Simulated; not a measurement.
# Effect of electrons 7.0×10^21 cm⁻³ on Bi2Te3

Start from Bi2Te3 (space group R-3m, No. 166; a = 4.387 Å, c = 30.286 Å (hexagonal axes)).

Perturbation: electron doping at 7.0×10^21 cm⁻³ (1.18 per cell), with a uniform compensating background at fixed cell and a 300 K Fermi–Dirac width.

Level of theory: PBE-D3(BJ) (PAW, scalar-relativistic without spin-orbit coupling). k-mesh 12×12×12 (Γ-centred); smearing 0.0259 eV (Fermi–Dirac).

```json
[
 {"quantity": "gap between the host's bands", "base": "0.26 eV", "changed": "0.31 eV", "shift": "+0.05 eV"},
 {"quantity": "gap character", "base": "direct at Γ", "changed": "direct at Γ", "shift": "–"},
 {"quantity": "largest internal atomic displacement", "base": "–", "changed": "0.112 Å", "shift": "–"},
 {"quantity": "Fermi level relative to the doped band's edge (positive inside the band; to 0.05 eV)", "base": "–", "changed": "+0.60 eV", "shift": "–"}
]
```

Final structure:

```
Bi2Te3
1.0
    2.19356     1.26645    10.09527
   -2.19356     1.26645    10.09527
    0.00000    -2.53291    10.09527
Bi Te
2 3
Direct
  0.40056   0.40056   0.40056
  0.59944   0.59944   0.59944
  0.00000   0.00000   0.00000
  0.20565   0.20565   0.20565
  0.79435   0.79435   0.79435
```
Cell charge -1.17789.

Carriers are added with a uniform compensating background; total energy and stress of such cells depend on the potential's zero and are not compared; many-body gap narrowing is missing at this level. Spin-orbit coupling, missing from these runs, is strong in Bi2Te3 and inverts its bands at Γ, so the size and character of the gaps above are those of the scalar-relativistic model, not of the real material. Stability against distortions was not tested.
